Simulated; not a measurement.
A geometry from early in the relaxation of the (110) surface of germanium, P on one of 2 surface atoms, no caps (bottom of the slab: built like the top, H on every dangling bond, free).

```
CELL_PARAMETERS angstrom
      4.07294     0.00000     0.00000
      0.00000     5.76000     0.00000
      0.00000     0.00000    30.00000
ATOMIC_POSITIONS crystal
  Ge 0.00000 0.99492 0.31876
  Ge 0.50000 0.75525 0.31873
  Ge 0.50000 0.50049 0.38518
  Ge 0.00000 0.24984 0.38519
  Ge 0.00000 0.00125 0.45312
  Ge 0.50000 0.74918 0.45314
  Ge 0.50000 0.50000 0.52136
  Ge 0.00000 0.25000 0.52136
  Ge 0.00000 0.99783 0.58941
  Ge 0.50000 0.74634 0.58997
  Ge 0.50000 0.49581 0.65852
  Ge 0.00000 0.24455 0.65781
  P  0.00000 0.01965 0.72450
  Ge 0.50000 0.78167 0.72280
  H  0.00000 0.15170 0.27634
  H  0.50000 0.59871 0.27626
```

Slab: 16 atoms, 13.5 Å thick at the start with caps and adatoms (thin: gaps and levels are the slab's own); k 7x5x1, smearing 0.025 eV, dipole-corrected; one frame; symmetry of the start imposed; spin-polarised, no spin-orbit, no U.

**Question.** Which of the free atoms feel forces over three tenths of the largest in PBE, and what are they? Held atoms (counted from 1): 7, 8.

**Answer.** 

```tsv
atom	Fx (eV/Å)	Fy	Fz
P13	0.00	0.17	-0.07
Ge12	0.00	-0.06	0.12
Ge14	0.00	-0.10	-0.09
Ge1	0.00	0.13	-0.03
Ge2	0.00	-0.13	-0.03
Ge11	0.00	0.04	0.05
```
